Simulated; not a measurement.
Start from GaSe in the beta-GaS type structure (space group P6_3/mmc, No. 194; a = 3.753 Å, c = 16.118 Å; layered, stacked along the Cartesian z axis). Axes: x lies along a and z along c of the hexagonal cell.

Levels (PAW, earlier PAW set): r2SCAN+rVV10 (500 eV, without spin-orbit coupling); HSE06 (420 eV, scalar-relativistic without spin-orbit coupling).

Its gap is 1.47 eV with r2SCAN+rVV10 and 1.89 eV with HSE06.

Modification: biaxial strain +4.43 %, plane normal [001], relaxed out of plane (Cartesian); in-plane vectors clamped, the third vector and the atoms free.

With r2SCAN+rVV10 the gap becomes 0.46 eV.

### Question
If the HSE06 correction stayed the same, what would the HSE06 gap be, and what does the HSE06 run give?

### Answer
A rigid correction of +0.42 eV gives 0.88 eV. The HSE06 run gives 0.84 eV, so the correction itself changes by -0.04 eV.

Single points use the geometry relaxed with r2SCAN+rVV10. No phonon test of stability was made.
